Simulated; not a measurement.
```xyz
40
Lattice="3.1302 0.0000 0.0000 0.0000 5.0182 0.0000 0.0000 0.0000 27.0345" Properties=species:S:1:pos:R:3 pbc="T T T"
Si     0.0000    -0.0623    -0.0014
C      0.0000     1.7992     0.0676
Si     1.5651     2.4129     0.9135
C      1.5651     4.3115     0.8369
Si     1.5651    -0.0962     2.6511
C      1.5651     1.8024     2.7277
Si     0.0000     2.4468     3.5659
C      0.0000     4.3083     3.4970
Al     0.0000    -0.0242     5.3502
N      0.0000     1.9177     5.3193
Al     1.5651     2.5246     6.2470
N      1.5651     4.4298     6.2865
Al     1.5651     0.0062     8.0771
N      1.5651     1.9223     8.0524
Al     0.0000     2.5192     8.9659
N      0.0000     4.4324     8.9822
Al     0.0000     0.0087    10.7849
N      0.0000     1.9238    10.7748
Al     1.5651     2.5187    11.6814
N      1.5651     4.4329    11.6881
Al     1.5651     0.0095    13.4941
N      1.5651     1.9241    13.4896
Al     0.0000     2.5187    14.3941
N      0.0000     4.4332    14.3977
Al     0.0000     0.0096    16.2049
N      0.0000     1.9241    16.2014
Al     1.5651     2.5186    17.1049
N      1.5651     4.4332    17.1094
Al     1.5651     0.0096    18.9176
N      1.5651     1.9239    18.9109
Al     0.0000     2.5178    19.8142
N      0.0000     4.4329    19.8242
Al     0.0000     0.0102    21.6331
N      0.0000     1.9234    21.6169
Al     1.5651     2.5153    22.5219
N      1.5651     4.4313    22.5467
Al     1.5651     0.0156    24.3520
N      1.5651     1.9207    24.3125
Al     0.0000     2.4849    25.2488
N      0.0000     4.4268    25.2797
```

The numbers are results of PBE (plane waves to 420 eV, PAW), not measurements. Scalar-relativistic, without spin–orbit coupling; PBE gaps are too small against experiment. Its k-point mesh 8×5×1, Fermi–Dirac width 0.01 eV.

**Question.** This cell holds two materials in layers. Name them, and give its gap.

**Answer.** A (10-10) superlattice of 2 layers of SiC and 8 of AlN (both in the wurtzite type), in-plane lattice that of AlN; the cell holds Si4C4Al16N16 (SiC held in this type, which need not be the stable form).
The strain of bulk SiC held on this lattice, in plane and along the normal is +1.24 and -1.11 %, then -0.14 %. The PBE gap of the superlattice over the mesh and listed points off it is 2.74 eV.
